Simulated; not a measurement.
Reference: C (Fd-3m), r2SCAN, rigid bands (plane waves, PAW, scalar-relativistic); axes and stresses refer to this cell.

```yaml
crystal:
  lattice:
    - [0.00000, 1.77690, 1.77690]
    - [1.77690, 0.00000, 1.77690]
    - [1.77690, 1.77690, 0.00000]
  atoms:
    - { symbol: C, position: [0.00000, 0.00000, 0.00000] }
    - { symbol: C, position: [0.25000, 0.25000, 0.25000] }
```

* **Seebeck coefficient, p-type 1e19 cm⁻³**: 327 μV/K
* **hole conductivity mass**: 0.46 mₑ
* **electron conductivity mass**: 0.39 mₑ

**Question.** Change: biaxial stress in (001) of -11 GPa (compression positive). What happens to Seebeck coefficient, p-type 1e19 cm⁻³, hole conductivity mass, electron conductivity mass?

**Answer.** Seebeck coefficient, p-type 1e19 cm⁻³ shrinks to 210 μV/K; hole conductivity mass drops to 0.41 mₑ; electron conductivity mass moves little, to 0.39 mₑ.

**Question.** Change: biaxial stress in (111) of -22 GPa (compression positive). What happens to Seebeck coefficient, p-type 1e19 cm⁻³, hole conductivity mass, electron conductivity mass?

**Answer.** Seebeck coefficient, p-type 1e19 cm⁻³ moves little, to 323 μV/K; hole conductivity mass moves little, to 0.45 mₑ; electron conductivity mass moves little, to 0.39 mₑ.

**Question.** Change: uniaxial stress along [001] of -55 GPa (compression positive). What happens to Seebeck coefficient, p-type 1e19 cm⁻³, hole conductivity mass, electron conductivity mass?

**Answer.** Seebeck coefficient, p-type 1e19 cm⁻³ falls to 272 μV/K; hole conductivity mass falls to 0.36 mₑ; electron conductivity mass moves little, to 0.38 mₑ.

**Question.** Change: uniaxial stress along [001] of 11 GPa (compression positive). What happens to Seebeck coefficient, p-type 1e19 cm⁻³, hole conductivity mass, electron conductivity mass?

**Answer.** Seebeck coefficient, p-type 1e19 cm⁻³ decreases to 211 μV/K; hole conductivity mass shrinks to 0.41 mₑ; electron conductivity mass moves little, to 0.38 mₑ.

**Question.** Change: uniaxial stress along [001] of 33 GPa (compression positive). What happens to Seebeck coefficient, p-type 1e19 cm⁻³, hole conductivity mass, electron conductivity mass?

**Answer.** Seebeck coefficient, p-type 1e19 cm⁻³ drops to 171 μV/K; hole conductivity mass shrinks to 0.34 mₑ; electron conductivity mass moves little, to 0.38 mₑ.

**Question.** Change: uniaxial stress along [111] of 33 GPa (compression positive). What happens to Seebeck coefficient, p-type 1e19 cm⁻³, hole conductivity mass, electron conductivity mass?

**Answer.** Seebeck coefficient, p-type 1e19 cm⁻³ decreases to 251 μV/K; hole conductivity mass falls to 0.42 mₑ; electron conductivity mass moves little, to 0.39 mₑ.

Masses are for dilute carriers at 300 K, harmonic means over directions unless an axis is named. Seebeck coefficients are for the stated density at 300 K, with one relaxation time for all states and whether or not that doping can be reached. Spin-orbit coupling is left out unless a row names it. Stresses and pressures are the targets of the relaxation.  The structure type is held under load, also where the real crystal would transform.
